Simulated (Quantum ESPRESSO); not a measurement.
A self-consistent single point of Cs (Fm-3m, 1 atom in the cell) with Quantum ESPRESSO.

Method: LDA (PZ), PSlibrary PAW (LDA) pseudopotentials (plane waves; Quantum ESPRESSO).

```
Cs
1.0
    0.00000     3.94834     3.94834
    3.94834     0.00000     3.94834
    3.94834     3.94834     0.00000
Cs
1
Direct
  0.00000   0.00000   0.00000
```

Reference input (self-consistent single point, DFT, PBE, plane waves, PSlibrary PAW (PBE) pseudopotentials): ecutwfc = 40 Ry; ecutrho = 280 Ry; occupations = smearing; smearing = gauss; degauss = 0.019992 Ry; potentials = {Cs: Cs.pbe-spn-kjpaw_psl.1.0.0.UPF}; K_POINTS = automatic 10 10 10 0 0 0; conv_thr = 1e-11 Ry; mixing_beta = 0.4. This run's input differs from it in these lines:

```diff
@@ -24,3 +24,3 @@
 ATOMIC_SPECIES
-Cs   132.9055  Cs.pbe-spn-kjpaw_psl.1.0.0.UPF
+Cs   132.9055  Cs.pz-spn-kjpaw_psl.1.0.0.UPF
 ATOMIC_POSITIONS crystal
```

Log, with long lists cut:

```
     Self-consistent Calculation

     iteration #  1     ecut=    40.00 Ry     beta= 0.40

     Threshold (ethr) on eigenvalues was too large:
     Diagonalizing with lowered threshold

     c_bands:  1 eigenvalues not converged
     c_bands:  1 eigenvalues not converged
     c_bands:  1 eigenvalues not converged
     c_bands:  1 eigenvalues not converged
     c_bands:  1 eigenvalues not converged
   [... 10 lines left out ...]
     c_bands:  1 eigenvalues not converged
     c_bands:  1 eigenvalues not converged
     c_bands:  1 eigenvalues not converged
     c_bands:  1 eigenvalues not converged

   [... lines left out ...]

     iteration #  2     ecut=    40.00 Ry     beta= 0.40

     total energy              =    -403.45856189 Ry
     estimated scf accuracy    <       0.00023237 Ry

     iteration #  3     ecut=    40.00 Ry     beta= 0.40
     c_bands:  1 eigenvalues not converged

     total energy              =    -403.45861143 Ry
     estimated scf accuracy    <       0.00001769 Ry

   [... 5 blocks of this kind left out ...]

     iteration #  9     ecut=    40.00 Ry     beta= 0.40

     total energy              =    -403.45861745 Ry
     estimated scf accuracy    <          2.6E-11 Ry

     iteration # 10     ecut=    40.00 Ry     beta= 0.40
     End of self-consistent calculation

     the Fermi energy is     1.7184 ev

!    total energy              =    -403.45861745 Ry
     estimated scf accuracy    <          5.7E-13 Ry
     smearing contrib. (-TS)   =      -0.00335230 Ry
     internal energy E=F+TS    =    -403.45526516 Ry

     convergence has been achieved in  10 iterations

     Forces acting on atoms (cartesian axes, Ry/au):

     atom    1 type  1   force =     0.00000000    0.00000000    0.00000000

     Total force =     0.000000     Total SCF correction =     0.000000

          total   stress  (Ry/bohr**3)                   (kbar)     P=       -4.12
  -0.00002800  -0.00000000  -0.00000000           -4.12       -0.00       -0.00
  -0.00000000  -0.00002800  -0.00000000           -0.00       -4.12       -0.00
  -0.00000000  -0.00000000  -0.00002800           -0.00       -0.00       -4.12

   JOB DONE.
```

The run converged in 10 iterations. Against the reference run the pressure goes from -0.09 to -0.41 GPa.

The starting cell comes from a database of computed structures (which also holds hypothetical and non-ambient phases and stackings), without a prior relaxation at this level.

Cost on one core of a shared machine: roughly 2 min.
